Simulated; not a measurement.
TiAl (P4/mmm, relaxed from the CuAu type), quasi-harmonic approximation with r2SCAN density-functional theory (plane waves, PAW).

| T (K) | α_a (10⁻⁶/K) | α_c (10⁻⁶/K) | C_P (J/mol/K) | bulk modulus B_T (GPa) | γ |
|---|---|---|---|---|---|
| 50 | 1.4 | -0.5 | 4.6 | 120 | 1.17 |
| 100 | … | 0.9 | 20.6 | 119 | 1.30 |
| 200 | 9.7 | 3.9 | 39.4 | … | 1.36 |
| 250 | 10.6 | 4.5 | 43.4 | 117 | 1.37 |
| 350 | 11.9 | 4.9 | 47.7 | 116 | 1.38 |
| 450 | 12.7 | 4.8 | 50.0 | 114 | 1.38 |
| 500 | 13.1 | 4.6 | 50.8 | 113 | 1.38 |
| 550 | 13.5 | 4.4 | 51.6 | 113 | 1.38 |

Question: What belongs in the gaps?

Answer: 
- 100, α_a (10⁻⁶/K): 5.4
- 200, bulk modulus B_T (GPa): 118

Whether this phase is the stable one at each condition was not tested.

The PAW data sets were generated under PBE and serve the other functionals too.

The program is a quantum-chemistry and plane-wave code.
